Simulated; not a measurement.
Consider VN in the rock salt structure (space group Fm-3m, No. 225; a = 4.1182 Å; relaxed with 0.1 eV smearing). Axes: x, y, z lie along the cube axes.

(Cell as relaxed with PBE.)

Levels (PAW, earlier PAW set): PBE (420 eV, spin-orbit coupling left out); r2SCAN (500 eV, no spin-orbit coupling).

Each level relaxes its own structure.

```csv
base,PBE,r2SCAN
volume per atom,8.73 Å³,8.74 Å³
lattice parameter a,4.118 Å,4.119 Å
band gap,zero,zero
largest site moment,0.00 μB,0.67 μB
```

Perturbation: the cell is compressed by 0.15 % along z with no lateral relaxation, atoms relaxed at fixed cell.

```json
[
 {"quantity": "pressure (mean of the normal stresses, compression positive)", "PBE": "0.5 GPa", "r2SCAN": "?"},
 {"quantity": "energy relative to the base (free energy F)", "PBE": "0.0 meV/atom", "r2SCAN": "?"},
 {"quantity": "shortest interatomic distance", "PBE": "2.056 Å", "r2SCAN": "?"}
]
```

Question: Given the PBE results, estimate those of r2SCAN.

Answer: 
- pressure (mean of the normal stresses, compression positive), r2SCAN: 0.3 GPa
- energy relative to the base (free energy F), r2SCAN: 0.0 meV/atom
- shortest interatomic distance, r2SCAN: 2.057 Å

PBE's pressure lies 0.2 GPa above r2SCAN's; the two agree on the energy relative to the base. Neither level is exact; r2SCAN is the comparison here, not a measurement.

The magnetic state is the one reached from the starting moments; the real material's order can differ, and small cells can't hold many antiferromagnetic ones. The cells carry an imposed strain or load. No phonon test of stability was made. Starting moments died away, wholly or in part, for the base; another magnetic solution may exist. Spin-polarised in the final run: r2SCAN uniaxial strain ε_zz = −0.15 % and r2SCAN base; the other runs are not.
